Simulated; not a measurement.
A computed series for ZrC: response to strain

The parent structure is ZrC in the rock salt structure (space group Fm-3m, No. 225; a = 4.6691 Å; relaxed with 0.1 eV smearing). Axes: x, y, z lie along the cube axes.

Strains are applied to the cell and any free atomic positions relax; under biaxial strain the out-of-plane vector relaxes too.

Method: PBEsol (plane waves to 420 eV, PAW, scalar-relativistic without spin-orbit coupling).

Candidates:
(a) biaxial strain +2.08 %, plane normal [111], relaxed out of plane
(b) biaxial strain +0.83 %, plane normal [111], relaxed out of plane
(c) biaxial strain +1.67 %, plane normal [111], relaxed out of plane
(d) biaxial strain −1.67 %, plane normal [111], relaxed out of plane

Order them by out-of-plane strain, highest first.

(d) biaxial strain −1.67 %, plane normal [111], relaxed out of plane (+1.00 %), (b) biaxial strain +0.83 %, plane normal [111], relaxed out of plane (-0.49 %), (c) biaxial strain +1.67 %, plane normal [111], relaxed out of plane (-0.99 %), (a) biaxial strain +2.08 %, plane normal [111], relaxed out of plane (-1.23 %)

Stability against distortions was not tested. The final runs are not spin-polarised.

The program is a code for electronic structure.
